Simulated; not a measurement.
The starting structures come from a database of crystals and need not be the phases stable at ambient conditions.

Inside the gap of an insulator the Bloch states are evanescent, with a wavenumber k + iκ along the transport direction.

Data:

```
SnGe4SeTe4
1.0
    4.22072     0.00000     0.00000
   -2.11036    18.24742     0.02036
    2.11036     0.24000     3.64736
Sn Ge Te Se
1 4 4 1
Cartesian
  0.00000  14.36457   1.49690
  2.11036  11.02930   2.93742
  2.11036   7.20111   0.74721
  4.22072   3.61415   2.20429
  2.11036  18.03994   0.03401
  0.00000   9.47953   1.81834
  2.11036   5.88689   3.27579
  2.11036   2.05965   1.08552
  2.11036  16.71207   2.56349
  2.11036  12.86248   0.37469
```

Space group of this cell: R3m. The cell was relaxed by PBE-D3(BJ); by r2SCAN its mean pressure is -0.6 GPa.

Transport runs along the normal of the first two printed cell vectors, the (101) plane of the conventional cell.

The gap is the functional's own. No spin-orbit coupling. Mid-gap values are interpolated on the energy grid. The smallest κ is sought on an 8×2 mesh of in-plane wavevectors, so a finer mesh may find a smaller one elsewhere.

### Question
Estimate the band gap and the smallest decay constant κ at mid-gap that r2SCAN returns for this system.

### Answer
Gap 0.67 eV on a 8×8×8 mesh; κ = 0.066 1/Å, at (0.125, 0.500) of the in-plane reciprocal vectors. At the zone centre, at the nearest computed energy, the slowest state has κ = 0.07 1/Å.
